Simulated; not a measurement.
Start from ZnGeP₂ in the chalcopyrite structure (space group I-42d, No. 122; a = 5.3740 Å, c = 10.6255 Å). Axes: x, y, z lie along a, b, c of the conventional cell.

Level of theory: LDA (PAW; 420 eV plane waves; scalar-relativistic without spin-orbit coupling).

One thing is altered: a pure shear with ε_xz = ε_zx = 0.0120, atoms relaxed at fixed cell.

Task: Predict the stress tensor and what it implies for the stiffness.

Result: Stress of the strained cell less that of the base (GPa, compression positive):
```
   0.03    0.00   -1.68
   0.00   -0.01    0.00
  -1.68    0.00    0.03
```

Then −Δσ/γ with γ = 2ε = 0.0240 gives relaxed-ion elastic constants: C55 ≈ 70 GPa.

Stability against distortions was not tested.
